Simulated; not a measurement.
H interstitial in zinc-blende BAs: one set of geometries, relaxed with PBE, evaluated (PAW, plane waves to 420 eV, 500 eV under r2SCAN) with PBE, r2SCAN.

Set-up: 64-site cell; 2×2×2 shifted k-points; start: void with 4As nearest, from which H relaxed into a stretched B–As bond at all three charges (at charge 0, 1.21 Å from B and 1.75 Å from As); charged states image-corrected; not converged in cell size; flagged in the runs: a doubtful potential alignment, a strain field that reaches the edge of the cell.

```tsv
quantity	PBE	r2SCAN
host gap (eV)	1.20	1.39
ε(+1/0) above the VBM (eV)	0.35	0.38
ε(0/−1) above the VBM (eV)	1.05	1.24
neutral formation energy against H2 molecule in a box (eV)	2.25	2.26
largest moment on one atom at charge 0 (μB)	0.08	0.09
```

PBE narrows the gap by 0.19 eV against r2SCAN, the highest level run, and puts the levels 0.11 eV lower above the valence-band maximum on average.

The program is an electronic-structure code.
